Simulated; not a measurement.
Consider the surface energy of the Pb(111) slab, the mean of its two faces. Reaction: 4 Pb (fcc) → cell A.

A: a slab of Pb (fcc, Fm-3m) cut along (111), 4 atoms, hexagonal cell of 3.51 Å (10.6 Å²), symmetry P-3m1, 8.5 Å thick under 16 Å of vacuum, in-plane vectors held at the crystal's; planes from bottom to top: Pb × 4; all atoms within 0.5 Å of the crystal's sites, so no reconstruction; spin state with PBE: run without spin.

Setting: static, neutral cells (PAW) whose structures rest at the PBE+D3(BJ) level. The program runs with its default PAW set. Other levels take these structures. The lattices are those relaxed with PBE+D3(BJ), so at other levels the solids can be strained, which adds to the spread. A dispersion term was computed beside PBE (D3(BJ)) and r2SCAN (D4) only, and is taken off here. The slab has only four planes, and surface energies of thin Pb(111) films oscillate with thickness, so the values aren't those of a thick crystal. Spin-orbit coupling is left out.

Measured surface energy, not of this face alone: 0.59 J/m² (estimated from liquid surface tension; average face; sources disagree; as tabulated in arXiv:cond-mat/0110236). It is no value for one ideal face, so it sets the scale and ranks no level.

Task: What do the levels (PBE, LDA, PBEsol, RPBE, r2SCAN) give beside the measured value?

Result: 
| Method | computed (J/m²) | computed less measured |
|---|---|---|
| PBE | 0.22 | -0.37 |
| LDA | 0.40 | -0.19 |
| PBEsol | 0.34 | -0.25 |
| RPBE | 0.12 | -0.47 |
| r2SCAN | 0.26 | -0.33 |

The levels span 0.28 J/m², from RPBE (0.12) to LDA (0.40).
